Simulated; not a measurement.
A geometry from early in the relaxation of a constructed model of the (110) surface of bcc W, a cell of two sites (a+b, b-a) layer of F, one a cell, on the site that continues the host's stacking (bottom of the slab: a bare face, its two planes held).

```yaml
crystal:
  lattice:
    - [1.83845, 2.59996, 0.00000]
    - [-3.67690, 2.59996, 0.00000]
    - [0.00000, 0.00000, 29.00000]
  atoms:
    - { symbol: W, position: [0.50000, 0.00000, 0.27704] }
    - { symbol: W, position: [0.00000, 0.50000, 0.27704] }
    - { symbol: W, position: [0.00000, 0.00000, 0.35468] }
    - { symbol: W, position: [0.50000, 0.50000, 0.35468] }
    - { symbol: W, position: [0.50000, 0.00000, 0.43232] }
    - { symbol: W, position: [0.00000, 0.50000, 0.43232] }
    - { symbol: W, position: [0.00000, 0.00000, 0.50996] }
    - { symbol: W, position: [0.50000, 0.50000, 0.50996] }
    - { symbol: W, position: [0.50000, 0.00000, 0.58761] }
    - { symbol: W, position: [0.00000, 0.50000, 0.58761] }
    - { symbol: W, position: [0.00000, 0.00000, 0.66525] }
    - { symbol: W, position: [0.50000, 0.50000, 0.66525] }
    - { symbol: F, position: [0.50000, 0.00000, 0.72296] }
```

Set-up: 13 atoms, 12.9 Å thick at the start with caps and adatoms (thin: gaps and levels are the slab's own); mesh 12x8x1; 0.1 eV smearing; dipole correction on; one frame; symmetry of the start imposed; no spin, no spin-orbit, no U.

Problem. Which of the free atoms feel forces over three tenths of the largest in PBE run with an electronic-structure code, and what are they? Held atoms (counted from 1): 1, 2, 3, 4.

Solution. 

| atom | Fx (eV/Å) | Fy | Fz |
|---|---|---|---|
| W12 | 0.00 | 0.00 | -1.24 |
| W10 | 0.00 | 0.00 | 1.13 |
| W9 | 0.00 | 0.00 | 0.43 |
